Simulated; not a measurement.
Start from K$_{2}$S in the anti-fluorite structure (space group Fm-3m, No. 225).

```yaml
crystal:
  lattice:
    - [0.00000, 3.73098, 3.73098]
    - [3.73098, 0.00000, 3.73098]
    - [3.73098, 3.73098, 0.00000]
  atoms:
    - { symbol: K, position: [0.25000, 0.25000, 0.25000] }
    - { symbol: K, position: [0.75000, 0.75000, 0.75000] }
    - { symbol: S, position: [0.00000, 0.00000, 0.00000] }
```

Cartesian axes are those of the cell as printed.

Level of theory: PBE, without spin-orbit coupling.

Before the change:

| Item | Result |
|---|---|
| Smallest direct gap | 2.50 eV |
| Valley order | Γ 2.32 eV; X along ⟨100⟩ 3.50 eV |

One thing is altered: biaxial strain −3.00 %, plane normal [001], relaxed out of plane (Cartesian); in-plane vectors clamped, the third vector and the atoms free.

Estimate the effect on the in-plane stress, smallest direct gap, energy relative to the base and valley order.

The mean in-plane stress (compression positive) is +1.2 GPa; the smallest direct gap rises by 0.12 eV to 2.62 eV; the energy increases by 7.8 meV/atom; the valley order (the lowest conduction-band minima on the path, energy above the VBM, named in the base's zone) changes from Γ 2.32 eV; X along ⟨100⟩ 3.50 eV to Γ 2.38 eV; X along [001] 3.41 eV; X along [100] 3.51 eV.

Stability against distortions was not tested.
